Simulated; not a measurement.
**Input and output of a self-consistent single point for a (110) slab of Nb3Sn (cut from a parent of space group no. 223; 16 atoms in the cell) (unnamed code)**

Level of theory: PBEsol, PAW files made with PBE (plane waves; the unnamed code).

Input:

Unnamed-code input:
```yaml
crystal:
  lattice:
    - [5.32775500, 0.00000000, 0.00000000]
    - [0.00000000, 7.53458300, 0.00000000]
    - [0.00000000, 0.00000000, 20.58880000]
  atoms:
    - { symbol: Nb, position: [0.50000000, 0.68750000, 0.43142400] }
    - { symbol: Nb, position: [0.50000000, 0.93750000, 0.33999100] }
    - { symbol: Nb, position: [0.00000000, 0.93750000, 0.43142400] }
    - { symbol: Nb, position: [0.00000000, 0.68750000, 0.33999100] }
    - { symbol: Nb, position: [0.25000000, 0.31250000, 0.38571000] }
    - { symbol: Nb, position: [0.75000000, 0.31250000, 0.38571000] }
    - { symbol: Nb, position: [0.50000000, 0.18750000, 0.61429500] }
    - { symbol: Nb, position: [0.50000000, 0.43750000, 0.52286200] }
    - { symbol: Nb, position: [0.00000000, 0.43750000, 0.61429500] }
    - { symbol: Nb, position: [0.00000000, 0.18750000, 0.52286200] }
    - { symbol: Nb, position: [0.25000000, 0.81250000, 0.56857600] }
    - { symbol: Nb, position: [0.75000000, 0.81250000, 0.56857600] }
    - { symbol: Sn, position: [0.00000000, 0.56250000, 0.47714300] }
    - { symbol: Sn, position: [0.50000000, 0.06250000, 0.47714300] }
    - { symbol: Sn, position: [0.00000000, 0.06250000, 0.66000900] }
    - { symbol: Sn, position: [0.50000000, 0.56250000, 0.66000900] }
kpoints:
  mp_grid: { grid: [5, 4, 1] }
hamiltonian:
  xc: pbesol
  pseudopotentials: { paw: { folder: ./paw }, kind: paw }
scf:
  occupations: { method: gaussian, width: 0.1 eV }
output:
  forces: true
  eigenvalues: true
  stress: true
```

Output, abridged:

```
WARN basis.ecutwfc = 420 eV, the default
WARN dft: RAYON_NUM_THREADS=1 ignored (pool sized by the plan → 1); use --threads N
Pseudopotentials: kind: paw
Pseudopotential: Nb, paw, valence charge 13
Pseudopotential: Sn, paw, valence charge 14
Crystal: 16 atoms, lattice volume = 826.484 Å³
Basis set: ecut = 420 eV, 16173 PW (Γ), exchange–correlation on 72×108×288 points (8 copies of the dense FFT grid, shifted against one another)
Bands: 128, of which v1, the nominal top of the filled ones, is band 106 counted from 1 (105 counted from 0)
Symmetry: 4 space group operations
Space group: Pma2 (ITA 28), of the structure as read, at distance tolerance 9.4e-5 Å
k-points: 9 of 20
PAW frozen core: Nb, regenerated for the run's functional, and the local potential with it
PAW frozen core: Sn, regenerated for the run's functional, and the local potential with it
Initial density: superposition of atomic densities (neutral atoms: chi_scale 0, normalization atom)
Initial wavefunctions: pseudopotential atomic-orbital guess
Eigensolver: davidson
Functional: x = pbesol(κ = 0.804, μ = 0.12345679012345678), c = pbesol(β = 0.046)
SCF iter   1: F=—  HF=-77749.149093 eV  |F-HF|=—  |Δ(HF+E_count)|=         —  Δρ=5.08e-2  dr2=1.18e2  ethr=3.10e-3  ⟨swp⟩=9.1  Hψ=5562  notcnv=0
all-band conjugate gradients solve this SCF's bands
preconditioner: auto → LDOS
SCF iter   2: F=—  HF=-77741.385961 eV  |F-HF|=—  |Δ(HF+E_count)|=    7.76e0  Δρ=4.34e-2  dr2=1.22e2  ethr=3.10e-3  ⟨swp⟩=4.0  Hψ=2820  notcnv=0  defer=103
SCF iter   3: F=—  HF=-77736.253432 eV  |F-HF|=—  |Δ(HF+E_count)|=    5.13e0  Δρ=1.18e-2  dr2=5.60e0  ethr=3.10e-3  ⟨swp⟩=3.9  Hψ=2503  notcnv=0  defer=93
SCF iter   4: F=—  HF=-77735.903068 eV  |F-HF|=—  |Δ(HF+E_count)|=   3.50e-1  Δρ=3.35e-3  dr2=1.61e-1  ethr=2.64e-3  ⟨swp⟩=3.0  Hψ=1288  notcnv=0  defer=93
SCF iter   5: F=—  HF=-77735.884165 eV  |F-HF|=—  |Δ(HF+E_count)|=   1.89e-2  Δρ=1.51e-3  dr2=9.79e-2  ethr=7.60e-5  ⟨swp⟩=3.3  Hψ=2527  notcnv=0  defer=96
SCF iter   6: F=—  HF=-77735.883450 eV  |F-HF|=—  |Δ(HF+E_count)|=   7.15e-4  Δρ=7.23e-4  dr2=1.60e-2  ethr=4.62e-5  ⟨swp⟩=1.3  Hψ=1156  notcnv=0  defer=93
SCF iter   7: F=—  HF=-77735.883750 eV  |F-HF|=—  |Δ(HF+E_count)|=   3.00e-4  Δρ=2.27e-4  dr2=7.20e-4  ethr=7.53e-6  ⟨swp⟩=2.0  Hψ=1200  notcnv=0  defer=93
SCF iter   8: F=—  HF=-77735.883913 eV  |F-HF|=—  |Δ(HF+E_count)|=   1.62e-4  Δρ=1.10e-4  dr2=1.72e-4  ethr=3.40e-7  ⟨swp⟩=2.1  Hψ=1555  notcnv=0  defer=93
SCF iter   9: F=—  HF=-77735.883922 eV  |F-HF|=—  |Δ(HF+E_count)|=   9.40e-6  Δρ=4.30e-5  dr2=2.93e-5  ethr=8.14e-8  ⟨swp⟩=2.0  Hψ=1677  notcnv=0  defer=93
SCF iter  10: F=—  HF=-77735.884703 eV  |F-HF|=—  |Δ(HF+E_count)|=   7.81e-4  Δρ=1.62e-5  dr2=3.68e-6  ethr=1.38e-8  ⟨swp⟩=2.0  Hψ=1751  notcnv=0  defer=95
SCF iter  11: F=—  HF=-77735.884705 eV  |F-HF|=—  |Δ(HF+E_count)|=   1.79e-6  Δρ=5.11e-6  dr2=3.03e-7  ethr=1.74e-9  ⟨swp⟩=2.0  Hψ=1392  notcnv=0  defer=95
SCF iter  12: F=-77735.884705 eV  HF=-77735.884705 eV  |F-HF|=8.04e-8  |Δ(HF+E_count)|=   4.51e-7  Δρ=1.80e-6  dr2=3.77e-8  ethr=4.72e-11  ⟨swp⟩=18.3  Hψ=6406  notcnv=0
SCF 1 converged in 12 iterations: F = -77735.884705 eV  dr2 = 3.77e-8
SCF converged after 12 iterations
Free energy (F): -77735.884705 eV
Harris-Foulkes:  -77735.884705 eV  (|F-HF|=8.04e-8)
Internal energy: -77735.763000 eV  (E = F + TS)
E sigma→0 (E₀):  -77735.823853 eV
Entropy (-TS):   -0.121706 eV (-7.607 meV/atom)
Fermi energy:    3.573532 eV
--- Per-component energies (eV) ---
  E_band       = -3770.897471
  E_kinetic    = 5108.371708
  E_local      = -150550.921703  (includes V_loc(G=0)·N_el)
  E_nonlocal   = 1757.558001
  E_hartree    = 72666.073340
  E_xc         = -2451.437087
  E_vxc        = -2692.760701  (∫ρ·V_xc dr)
  E_paw        = -53505.025895  (= ΣΔE_a)
  E_vpaw       = -2725.251714  (= ΣTr[D̂ρ^β])
  E_aug_tail   = 0.001714  (compensation charges beyond the density's cutoff)
  E_ewald      = 49236.213049
  E_core_change = 3.403872  (= ΣΔE_core)
  E_smearing   = -0.121706  (= −TS)
  E_closure    = -0.000000  (closes the sum)
  Σ components = -77735.884705   (vs F -77735.884705, Δ=0.00e0)
--- Forces (eV/Å), atoms counted from 1 ---
  atom   1  Nb     0.00000000     0.70557809    -1.28085216
  atom   2  Nb     0.00000000     0.08038954     1.80021664
  atom   3  Nb     0.00000000    -0.70557809    -1.28085216
  atom   4  Nb     0.00000000    -0.08038954     1.80021664
  atom   5  Nb     0.00000000    -0.00000000     0.68324117
  atom   6  Nb     0.00000000     0.00000000     0.68324117
  atom   7  Nb     0.00000000    -0.33543860    -0.15308178
  atom   8  Nb     0.00000000    -0.97901695     0.06595782
  atom   9  Nb     0.00000000     0.33543860    -0.15308178
  atom  10  Nb     0.00000000     0.97901695     0.06595782
  atom  11  Nb    -0.00000000    -0.00000000    -0.17800032
  atom  12  Nb    -0.00000000     0.00000000    -0.17800032
  atom  13  Sn     0.00000000    -0.01162324    -0.13853154
  atom  14  Sn     0.00000000     0.01162324    -0.13853154
  atom  15  Sn     0.00000000     0.39991174    -0.79898789
  atom  16  Sn     0.00000000    -0.39991174    -0.79898789
  max |Σ_I F_I| component: 7.61e-5 eV/Å
--- Stress (GPa, compression-positive) ---
       -5.928194       0.000000       0.000000
        0.000000      -5.647036       0.000000
        0.000000       0.000000      -3.443901
  P = ⅓ Tr σ = -5.0064 GPa (-50.064 kbar)
  The stress holds the Pulay correction. Without it, at fixed plane waves, as pw.x and ABINIT print it: P = -5.0104 GPa
--- Band table (eV; the first three rows and the last of 9) ---
  k-point 0: bands = ["-51.3132", "-51.2838", "-51.1912", "-51.1601", "-51.1439", "-51.0353", "-51.0029", "-50.9965", "-50.9209", "-50.8593", "-50.8446", "-50.8051", "-27.9254", "-27.8807", "-27.8799", "-27.7812", "-27.6083", "-27.5474", "-27.4474", [...]
  k-point 1: bands = ["-51.3128", "-51.2841", "-51.1907", "-51.1603", "-51.1444", "-51.0368", "-51.0019", "-50.9963", "-50.9209", "-50.8580", "-50.8456", "-50.8051", "-27.9252", "-27.8805", "-27.8712", "-27.7991", "-27.6006", "-27.5511", "-27.4524", [...]
  k-point 2: bands = ["-51.3123", "-51.2844", "-51.1901", "-51.1606", "-51.1449", "-51.0382", "-51.0007", "-50.9963", "-50.9209", "-50.8565", "-50.8468", "-50.8051", "-27.9250", "-27.8801", "-27.8557", "-27.8233", "-27.5903", "-27.5597", "-27.4570", [...]
  k-point 8: bands = ["-51.3022", "-51.2936", "-51.1794", "-51.1703", "-51.0704", "-51.0136", "-51.0000", "-50.9935", "-50.9512", "-50.8842", "-50.8531", "-50.8504", "-27.8537", "-27.8447", "-27.6005", "-27.5919", "-27.4520", "-27.4221", "-27.3872", [...]
```

The run converged in 12 iterations.

The starting cell comes from a database of computed structures (which also holds hypothetical and non-ambient phases and stackings), without a prior relaxation at this level. The slab is cut from that crystal, and its faces are unrelaxed. Its lattice was rescaled in the plane by a random factor within 2.5 % of one. Spin polarisation is off. The two faces of this cut differ, and no dipole correction was used. Forces in this geometry exceed 1 eV/Å.

Cost on one core of a shared machine: roughly 90 s.
